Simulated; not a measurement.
# CuI: 3 layers

Start from CuI in the zinc blende structure (space group F-43m, No. 216; a = 6.0230 Å). Axes: x, y, z lie along the cube axes.

It is then changed as follows: a free-standing slab of 3 layers (6 atoms, 2 a layer) is cut normal to [110], with 15 Å of vacuum and the in-plane cell held at bulk.

Method: r2SCAN, PAW, cutoff 500 eV, spin-orbit coupling left out. Settings: 8×6×1 k-points, 0.05 eV Fermi–Dirac smearing, for the changed cell.

The layer's space group (with vacuum) amounts to Pmm2 (No. 25) and the shortest interatomic distance drops by 0.069 Å to 2.539 Å (now a Cu–Cu contact between the two outer layers; in the bulk it is the Cu–I bond). The band gap drops by 0.435 eV to 1.23 eV and the gap character amounts to indirect, Γ → X. The valence-band top at Γ (three highest levels, from the VBM) changes from 0.00, 0.00, 0.00 eV to 0.00, -0.23, -0.50 eV and the excess energy per area of both faces (slab less bulk energy over the cell's area: twice a surface energy) is 0.21 J/m². The thickness between the outermost nuclei amounts to 4.67 Å and the change of the spacing d12 (between the mean heights of the atoms in each layer) from its bulk value of 2.129 Å is -15.4 %. The outer layers buckle strongly, with Cu moving inwards and I outwards.

Final structure:

```xyz
6
Lattice="4.2589 0.0000 0.0000 0.0000 6.0230 0.0000 0.0000 0.0000 19.2589" Properties=species:S:1:pos:R:3 pbc="T T T"
I      3.1942     2.9234     7.2954
Cu     1.0647     1.9912     8.3598
I      5.3237     5.7824     9.6295
Cu     3.1942     3.9631     9.6295
I      7.4531     8.9465    11.9635
Cu     5.3237     8.0142    10.8991
```

Cost of the whole job for the changed cell (relaxation, final SCF and bands): about 40 core-minutes (a rough figure).

Slab and bulk use different k-meshes, which limits the precision of the excess energy. With I present, leaving out spin-orbit coupling can change the band edges. No phonon test of stability was made. All final runs are without spin polarisation. k-point labels follow each cell's own Brillouin zone.
